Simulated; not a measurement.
**MoP: x(N) = 0.25, 8 atoms, Cm**

Base system: MoP (space group P-6m2, No. 187; a = 3.2408 Å, c = 3.1954 Å).

The other end (x = 1) is MoN (space group P-6m2, No. 187; a model cell, its experimental status unchecked): 10.18 Å³/atom, gap zero; this end may not be an ambient phase.

Now apply this change: a fraction x = 0.25 of the P sites is given to N, ordered in a cell of 8 atoms (starting symmetry Cm) and fully relaxed.

Level of theory: PBE, scalar-relativistic without spin-orbit coupling. Γ-centred 16×16×6 mesh, Fermi–Dirac width 0.05 eV, for the changed cell.

| quantity | base | changed | shift |
|---|---|---|---|
| volume per atom | 14.53 Å³ | 13.62 Å³ | -0.91 Å³ |
| shortest interatomic distance | 246.0 pm | 216.0 pm | -30.07 pm |
| band gap | zero | zero | – |
| mixing energy (to 0.01 eV only: unlike meshes or grids) (against an end that may be hypothetical) | – | +0.16 eV/atom | – |
| deviation of the volume from the linear (Vegard-type) interpolation | – | +1.3 % | – |
| mean first-shell distances | – | P–Mo 2.430 Å (end compound 2.460 Å), N–Mo 2.357 Å (end compound 2.186 Å) | – |

Final structure:

```xyz
8
Lattice="4.2089 -1.5873 0.0000 4.2089 1.5873 0.0000 -1.0813 0.0000 8.1537" Properties=species:S:1:pos:R:3 pbc="T T T"
Mo     7.2962     0.0000     8.1447
Mo     6.0281     0.0000     2.2089
Mo     3.6267     0.0000     4.0697
Mo     1.2539     0.0000     5.9831
P      4.8871     0.0000     7.8301
P      3.6091     0.0000     1.7190
N      1.4931     0.0000     3.7348
P      7.2656     0.0000     5.7191
```

Each cell is one ordered arrangement of few atoms, which overstates ordering effects compared with a random alloy. Whether these cells are dynamically stable was not tested. All final runs are without spin polarisation. An odd electron count without spin: MoP and MoN.
